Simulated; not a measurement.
# A computed series for BaS: response to strain

Take BaS in the rock salt structure (space group Fm-3m, No. 225; a = 6.331 Å) as the base. Axes: x, y, z lie along the cube axes.

Strains are applied to the cell and any free atomic positions relax; under biaxial strain the out-of-plane vector relaxes too.

Calculations: PBEsol (PAW, no SOC).

Notes on the quantities. in-plane stress: mean in-plane stress (compression positive); energy relative to the base: free energy F.

| variant | in-plane stress | energy relative to the base | ratio −ε⊥/ε∥ |
|---|---|---|---|
| base | – | 0 meV/atom | – |
| biaxial strain −2.50 %, plane normal [111], relaxed out of plane | +1.9 GPa | +9.3 meV/atom | 0.96 |
| biaxial strain −1.67 %, plane normal [111], relaxed out of plane | +1.2 GPa | +4.1 meV/atom | 0.96 |
| biaxial strain −1.25 %, plane normal [111], relaxed out of plane | +0.9 GPa | +2.3 meV/atom | 0.97 |
| biaxial strain −0.83 %, plane normal [111], relaxed out of plane | ? | ? | 0.98 |
| biaxial strain −0.42 %, plane normal [111], relaxed out of plane | +0.3 GPa | +0.3 meV/atom | – |
| biaxial strain +0.42 %, plane normal [111], relaxed out of plane | -0.3 GPa | +0.2 meV/atom | – |
| biaxial strain +1.25 %, plane normal [111], relaxed out of plane | -0.9 GPa | +2.2 meV/atom | 0.98 |
| biaxial strain +1.67 %, plane normal [111], relaxed out of plane | -1.2 GPa | +3.8 meV/atom | 0.97 |
| biaxial strain +2.50 %, plane normal [111], relaxed out of plane | -1.7 GPa | +8.5 meV/atom | 0.99 |

Problem. What belongs in the blanks?

Solution. 
- biaxial strain −0.83 %, plane normal [111], relaxed out of plane, in-plane stress: +0.6 GPa
- biaxial strain −0.83 %, plane normal [111], relaxed out of plane, energy relative to the base: +1.0 meV/atom

Stability against distortions was not tested.
